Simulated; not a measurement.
Consider the following.

```
VPbO3
1.0
    3.78169     0.00000     0.00000
    0.00000     3.78169     0.00000
    0.00000     0.00000     4.80175
V Pb O
1 1 3
Direct
  0.50000   0.50000   0.48942
  0.00000   0.00000   0.05811
  0.50000   0.50000   0.83158
  0.50000   0.00000   0.36344
  0.00000   0.50000   0.36344
```

Spin-polarised, with starting moments of sign V+ Pb0 O0 O0 O0.

Method: r2SCAN, PAW, cutoff 500 eV, without spin-orbit coupling. k-mesh 9×9×7 (Γ-centred); smearing 0.05 eV (Fermi–Dirac).

Problem. Predict the gap character, width of the top valence band and space group.

Solution. The gap character is direct at A and the width of the top valence band is 3.06 eV. The space group is P4mm (No. 99).

The magnetic state is the one reached from the starting moments; the real material's order can differ, and small cells can't hold many antiferromagnetic ones. Spin-orbit coupling, missing from the scalar runs, can matter with Pb. Whether these cells are dynamically stable was not tested. The cell was made from PbTiO3 by this change: Ti → V; the result is a model cell.
